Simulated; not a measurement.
N on the (10-10) surface of alpha quartz (every outer O closed by H; a constructed slab, bottom: O), one in a cell of 28 Å², started at the site 'over H at depth 0.9 Å'

Host crystal: alpha quartz, with a band gap (PBE, scalar-relativistic without spin-orbit coupling).

Level of theory: r2SCAN, at the PBE geometry and the start's symmetry (plane waves to 500 eV, PAW).

Set-up: 28 atoms, 12.2 Å thick at the start with caps and adatoms under the adsorbate (thin: gaps and levels are the slab's own); mesh 4x4x1; 0.01 eV smearing; dipole correction on; single point; no symmetry held, on the structure that PBE left; spin-polarised, ending with about 1.0 μB a cell; orders that need a larger cell were not tried, no spin-orbit, no U, no dispersion correction. The program's check for a lower electronic state was not made. At the end it is bonded to O. In PBE it is, or lies within 0.03 eV of, the lowest of the starts that converged; the order may differ at this level.

```yaml
energy of the end state, in which the adsorbate took H from the surface, giving HN, against ½ N2(g) at the same level: 3.35 eV
gap_of_the_slab_on_its_k_mesh: 3.00 eV
highest_filled_level_below_the_top_vacuum_level: 5.98 eV
change_of_the_step_from_the_bottom_to_the_top_vacuum_level_against_the_clean_slab: 0.46 eV
height of the binding atom over the mean of the host atoms within 0.3 Å of the top one: -16.9 pm
magnetic_moment_of_the_cell: 1.00 μB
caution: the clean host was not checked against rearrangement in a larger or rattled cell
note: in the relaxation the adsorbate left its starting site by 1.6 Å
cost: around 10 core-minutes (rough)
```

A negative adsorption energy means that the adsorbate is more stable on the surface than in its reference.
